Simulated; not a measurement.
Carrier doping in SrZrO3

Take SrZrO₃ in the cubic perovskite structure (space group Pm-3m, No. 221; a = 4.130 Å) as the base.

Carriers are added at fixed cell with a uniform background; the Fermi–Dirac width is that of 300 K.

Computed with PBEsol (PAW, without spin polarisation or spin-orbit coupling) on an 11×11×11 Γ-centred k-mesh. This mesh does not contain R, where the undoped valence band has its top, so the smallest Fermi levels below are sensitive to the mesh.

Notes on the quantities. Fermi level from band edge: Fermi level relative to the doped band's edge (positive inside the band; to 0.05 eV).

```csv
hole density (10^21 cm⁻³),Fermi level from band edge (eV)
2,0.10
3,0.10
10,?
20,0.40
```

### Question
Fit E_F = C n^s, fitted as a line in log–log form (a parabolic band gives s = 2/3) to the rows shown and predict the withheld row.

### Answer
Least squares on the printed values gives C = 0.06 eV, s = 0.64 (largest residual 0.02 eV); this predicts 0.25 eV, and the run gives 0.25 eV, in agreement. The exponent is only loosely fixed, since the two lowest densities share one rounded value.

Charged cell with a jellium background: band edges are those of the host's band count, energies are not comparable with the neutral cell, and many-body gap narrowing is missing. No phonon test of stability was made. Many cubic perovskites are stable only at high temperature; tilts and polar distortions were not tested.
